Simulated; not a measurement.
Consider InSb in the zinc blende structure (space group F-43m, No. 216; a = 6.557 Å). Axes: x, y, z lie along the cube axes.

Calculations: r2SCAN (PAW, no SOC), earlier PAW set.

For the base:

- Pressure = 0.0 GPa
- Valley order = Γ 0.02 eV; L along ⟨111⟩ 0.77 eV; a point along ⟨100⟩, about 0.8 Å⁻¹ from Γ 1.48 eV
- Shortest interatomic distance = 283.9 pm

The change: the symmetric strain tensor [0.0068 -0.0004 0.0071; -0.0004 0.0037 0.0052; 0.0071 0.0052 0.0021], atoms relaxed at fixed cell.

### Question
Predict the new pressure.

### Answer
The pressure (mean of the normal stresses, compression positive) goes from zero to -0.5 GPa.

### Question
What does the calculation give for the valley order after the change?

### Answer
The valley order (the lowest conduction-band minima on the path, energy above the VBM, named in the base's zone) changes from Γ 0.02 eV; L along ⟨111⟩ 0.77 eV; a point along ⟨100⟩, about 0.8 Å⁻¹ from Γ 1.48 eV to Γ 0.04 eV; L along [11-1] 0.62 eV; L along [1-1-1] 0.71 eV; L along [1-11] 0.74 eV.

### Question
What does the calculation give for the energy relative to the base after the change?

### Answer
The energy grows by 1.7 meV/atom.

### Question
Predict the new shortest interatomic distance.

### Answer
The shortest interatomic distance goes up by 0.3 pm to 284.2 pm.

With Sb present, leaving out spin-orbit coupling can change the band edges. Stability against distortions was not tested. The final runs are not spin-polarised. Both band gaps (direct at Γ before the strain, slightly indirect after it) are below 0.05 eV, the width of the smearing, and far too small for real InSb. The rise at Γ is no widening of the usual s–p gap: the expansion lowers the s-like level, most likely to below the p-like ones, and the small gap left is then between p-like levels that the strain splits.
